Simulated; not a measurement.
BAs under a change: B interstitial (started 2.06 Å from the nearest host atom)

The reference is a 24-atom supercell of BAs in the zinc blende structure (space group F-43m, No. 216; a = 4.7677 Å) at its relaxed geometry.

Now apply this change: a neutral B interstitial (started 2.06 Å from the nearest host atom), atoms relaxed at fixed cell, starting from a slightly rattled geometry.

The values are results of PBEsol (PAW; 420 eV plane waves; no spin-orbit coupling), earlier PAW set, not measurements. Settings: 4×3×4 k-points, 0.01 eV Fermi–Dirac smearing.

The pressure goes from zero to 3.4 GPa and the gap of the supercell goes from 1.17 eV to zero. The total moment of the cell is 0.1 μB and the largest displacement of a host atom from its site in the perfect cell amounts to 0.14 Å. The final site of the added atom amounts to 3 B at 1.82 Å and 3 As at 2.15 Å.

Cost of the whole job for the changed cell (relaxation, final SCF and bands): around 50 core-minutes (rough).

BAs itself is non-magnetic; other spin states of the defect cell were not ruled out. In so small a cell the defect repeats every few ångströms: this is an ordered compound, not a dilute defect. The mesh was chosen for an insulator and is coarse for the gapless case. Seeded moments were not kept for B interstitial (started 2.06 Å from the nearest host atom). The defect cell is spin-polarised and ends with 0.1 μB.
